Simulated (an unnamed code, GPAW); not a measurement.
A GPAW input for a self-consistent single point of BP (F-43m, 2 atoms in the cell) (DFT PBE, plane waves, GPAW PAW datasets PBE (gpaw-data 1.0.1)):

```python
from ase import Atoms
from ase.units import GPa
from gpaw import GPAW, PW

atoms = Atoms(['B', 'P'],
              cell=[[0.000000, 2.266070, 2.266070],
                    [2.266070, 0.000000, 2.266070],
                    [2.266070, 2.266070, 0.000000]],
              scaled_positions=[[0.000000, 0.000000, 0.000000],
                                [0.250000, 0.250000, 0.250000]],
              pbc=True)

calc = GPAW(mode=PW(900),
            xc='PBE',
            kpts={'size': (10, 10, 10), 'gamma': True},
            occupations={'name': 'fixed-uniform'},
            nbands=-4,
            convergence={'density': 1e-05, 'energy': 1e-05, 'bands': -2},
            symmetry={'symmorphic': False, 'tolerance': 0.0005},
            maxiter=120,
            txt='-')

atoms.calc = calc

energy = atoms.get_potential_energy()
print('Energy (eV):', round(energy, 6))
forces = atoms.get_forces()
print('Forces (eV/Ang):')
print(forces.round(5))
stress = atoms.get_stress()
print('Stress (GPa, Voigt):', (stress / GPa).round(4))
```

Question: Write the same calculation as an input for the unnamed code.

Answer: One input that does it (others would too):

Unnamed-code input:
```yaml
# BP
crystal:
  lattice:
    - [0.000000, 2.266070, 2.266070]
    - [2.266070, 0.000000, 2.266070]
    - [2.266070, 2.266070, 0.000000]
  atoms:
    - { symbol: B, position: [0.000000, 0.000000, 0.000000] }
    - { symbol: P, position: [0.250000, 0.250000, 0.250000] }
basis:
  ecutwfc: 420.0
kpoints:
  mp_grid: { grid: [10, 10, 10] }
hamiltonian:
  xc: pbe
  pseudopotentials: { paw: { folder: ./paw }, kind: paw }
scf:
  occupations: { method: fixed }
output:
  forces: true
  eigenvalues: true
  stress: true
```

Basis, cutoffs, solver keys and any potentials are the target program's own. This input uses DFT, PBE, plane waves, PAW files. Both were run: gap on the mesh 1.238 eV in GPAW and 1.238 in the unnamed code.

On GPAW: the starting cell comes from a database of computed structures (which also holds hypothetical and non-ambient phases and stackings), without a prior relaxation at this level.

On the unnamed code: the starting cell comes from a database of computed structures (which also holds hypothetical and non-ambient phases and stackings), without a prior relaxation at this level.
